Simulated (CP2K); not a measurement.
# Several settings converged on a (110) slab of SiC (cut from a parent of space group no. 216; 8 atoms in the cell)

```
CSi
1.0
    4.38180     0.00000     0.00000
    0.00000     3.09840     0.00000
    0.00000     0.00000    18.64760
C Si
4 4
Direct
  0.25000   0.75000   0.37538
  0.75000   0.25000   0.45846
  0.25000   0.75000   0.54154
  0.75000   0.25000   0.62462
  0.00000   0.75000   0.45846
  0.50000   0.25000   0.37538
  0.00000   0.75000   0.62462
  0.50000   0.25000   0.54154
```

Base method: LDA (Pade form), GPW, DZVP-MOLOPT-SR-GTH basis, GTH-PADE potentials (GTH_POTENTIALS) in CP2K.

Base settings: CUTOFF = 400 Ry; REL_CUTOFF = 50 Ry; SMEAR/METHOD = FERMI_DIRAC; ELECTRONIC_TEMPERATURE = 580.23 K; KPOINTS/SCHEME = MONKHORST-PACK 3 4 1; GAMMA_CENTERED = T; XC_FUNCTIONAL = PADE; C/BASIS_SET = DZVP-MOLOPT-SR-GTH; C/POTENTIAL = GTH-PADE-q4; Si/BASIS_SET = DZVP-MOLOPT-SR-GTH.

**The vacuum**

The mesh stays at the base's, so the ladder's end is converged at best in this setting alone.

Only quantities that move along the ladder and can be compared are tabulated; forces are left out, as grid noise moves with the cell; the gap is left out on so coarse a mesh.

```tsv
vacuum between outermost atoms (Å)	free energy less the last step's (meV/atom)
3.0	-103.81
4.0	-7.26
5.0	-2.32
6.0	-0.58
7.0	-0.11
8.0	-0.02
10.0	0.02
12.0	0.01
14.0	0.01
17.0	0.01
20.0	0.02
25.0	0.01
30.0	0.00
```

Smallest vacuum between outermost atoms (Å) that holds the free energy within 5 meV/atom of the last step, with all finer ones: 5.0; the step before is off by 7.3 meV/atom.

**The k-point mesh**

Moved along: GAMMA_CENTERED.

Only quantities that move along the ladder and can be compared are tabulated.

| KPOINTS/SCHEME | free energy less the last step's (meV/atom) | largest difference of a force vector from the last step's (eV/Å) |
|---|---|---|
| MONKHORST-PACK 2 2 1 | 215.70 | 0.325 |
| MONKHORST-PACK 2 3 1 | 48.42 | 0.324 |
| MONKHORST-PACK 3 4 1 | 8.50 | 0.061 |
| MONKHORST-PACK 4 5 1 | 4.75 | 0.045 |
| MONKHORST-PACK 4 6 1 | 1.99 | 0.062 |
| MONKHORST-PACK 5 7 1 | 1.46 | 0.027 |
| MONKHORST-PACK 6 8 1 | -0.47 | 0.008 |
| MONKHORST-PACK 7 9 1 | 0.50 | 0.005 |
| MONKHORST-PACK 8 11 1 | 0.08 | 0.003 |
| MONKHORST-PACK 9 12 1 | 0.02 | 0.004 |
| MONKHORST-PACK 10 14 1 | 0.01 | 0.005 |
| MONKHORST-PACK 12 17 1 | -0.01 | 0.001 |
| MONKHORST-PACK 14 20 1 | 0.00 | 0.000 |

Coarsest KPOINTS/SCHEME that holds the forces within 0.02 eV/Å of the last step, with all finer ones: MONKHORST-PACK 6 8 1; the step before is off by 0.027 eV/Å.

Coarsest KPOINTS/SCHEME that holds the free energy within 1 meV/atom of the last step, with all finer ones: MONKHORST-PACK 6 8 1; the step before is off by 1.5 meV/atom.

**The cutoff of the density grid**

The mesh stays at the base's, so the ladder's end is converged at best in this setting alone.

Only quantities that move along the ladder and can be compared are tabulated; the gap is left out on so coarse a mesh.

| CUTOFF | largest difference of a force vector from the last step's (eV/Å) |
|---|---|
| 200 Ry | 0.015 |
| 240 Ry | 0.003 |
| 280 Ry | 0.007 |
| 340 Ry | 0.001 |
| 400 Ry | 0.001 |
| 480 Ry | 0.001 |
| 600 Ry | 0.001 |
| 800 Ry | 0.000 |

Coarsest CUTOFF that holds the forces within 0.005 eV/Å of the last step, with all finer ones: 340 Ry; the step before is off by 0.007 eV/Å.

On the base run: the starting cell has typed, rounded lattice constants, without a prior relaxation at this level. The slab is cut from that crystal, and its faces are unrelaxed. Its lattice was rescaled by up to half a per cent. Spin polarisation is off, though cut faces can carry moments; a gap of a slab can lie between surface states. Values carry the incompleteness of an atom-centred basis. In the base run, forces exceed 1 eV/Å.

Left out of this page: 1 run of the series outside the window shown, repeating another row's setting, or not comparable.
